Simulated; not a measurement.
# BP, pressure series

The parent structure is BP in the zinc blende structure (space group F-43m, No. 216; a = 4.5485 Å).

Cell and atoms are relaxed at each pressure.

Method: plane-wave PAW DFT at the PBE level (unnamed code 420 eV), without spin-orbit coupling.

Two rows of this table had their results exchanged by mistake.

```
pressure          volume per atom (Å³)  shortest distance (Å)  band gap
----------------  --------------------  ---------------------  --------
pressure −2 GPa                  11.91                  1.978   1.27 eV
pressure −1 GPa                  11.84                  1.974   1.26 eV
pressure 1.8 GPa                 11.63                  1.962   1.23 eV
pressure 4.2 GPa                  9.69                  1.847   0.93 eV
pressure 9 GPa                   11.18                  1.937   1.17 eV
pressure 18 GPa                  10.72                  1.909   1.11 eV
pressure 30 GPa                  10.21                  1.879   1.03 eV
pressure 45 GPa                  11.47                  1.953   1.21 eV
pressure 60 GPa                   9.27                  1.819   0.83 eV
```

Question: Which two?

Answer: The rows for pressure 4.2 GPa and pressure 45 GPa: the volume has to fall steadily with pressure, so 11.47 Å³ belongs to pressure 4.2 GPa and 9.69 Å³ to pressure 45 GPa.

Load acts through the strain it causes; cell and atoms are relaxed under it. Relaxations started from symmetric cells, and stability against distortions was not tested. No other phases were tried; the real material may already have changed phase under such loads.
